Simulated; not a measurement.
```xyz
36
Lattice="4.0750 0.0000 0.0000 -2.0375 3.5290 0.0000 0.0000 0.0000 63.4654" Properties=species:S:1:pos:R:3 pbc="T T T"
Cd     0.0000     0.0000     0.0370
S      0.0000     0.0000     2.5860
Cd     0.0000     2.3527     3.5419
S      0.0000     2.3527     6.0890
Cd     2.0375     1.1763     7.0439
S      2.0375     1.1763     9.5909
Cd     0.0000     0.0000    10.5458
S      0.0000     0.0000    13.0926
Cd     0.0000     2.3527    14.0474
S      0.0000     2.3527    16.5942
Cd     2.0375     1.1763    17.5489
S      2.0375     1.1763    20.0957
Cd     0.0000     0.0000    21.0504
S      0.0000     0.0000    23.5973
Cd     0.0000     2.3527    24.5518
S      0.0000     2.3527    27.0988
Cd     2.0375     1.1763    28.0531
S      2.0375     1.1763    30.6003
Cd     0.0000     0.0000    31.5544
S      0.0000     0.0000    34.1021
Cd     0.0000     2.3527    35.0561
S      0.0000     2.3527    37.6045
Cd     2.0375     1.1763    38.5576
S      2.0375     1.1763    41.1070
Hg     0.0000     0.0000    42.1241
S      0.0000     0.0000    44.6758
Hg     0.0000     2.3527    45.6963
S      0.0000     2.3527    48.2485
Hg     2.0375     1.1763    49.2717
S      2.0375     1.1763    51.8231
Hg     0.0000     0.0000    52.8467
S      0.0000     0.0000    55.3982
Hg     0.0000     2.3527    56.4203
S      0.0000     2.3527    58.9730
Hg     2.0375     1.1763    59.9936
S      2.0375     1.1763    62.5514
```

Level of theory: PBE (plane waves to 420 eV, PAW). No spin–orbit coupling; with elements this heavy it can move edges by tenths of an eV. Its k-point mesh 9×9×1, Fermi–Dirac width 0.01 eV.

### Question
This cell holds two materials in layers. Name them, and give its gap.

### Answer
A (111) superlattice of 12 double layers of CdS and 6 of HgS (both in the zinc blende type), in-plane lattice that of Ge; the cell holds Cd12S18Hg6 (CdS and HgS held in this type, which need not be the stable form).
- strain of bulk CdS held on this lattice, in plane and along the normal = -2.76 %, then +2.34 %
- strain of bulk HgS held on this lattice, in plane and along the normal = -3.82 %, then +3.37 %
- PBE gap of the superlattice over the mesh and listed points off it = under 0.05 eV, a closing that PBE's small gaps can cause
- slope of the mean potential energy in CdS = +0.6 MV/cm × e
- slope of the mean potential energy in HgS = -1.1 MV/cm × e
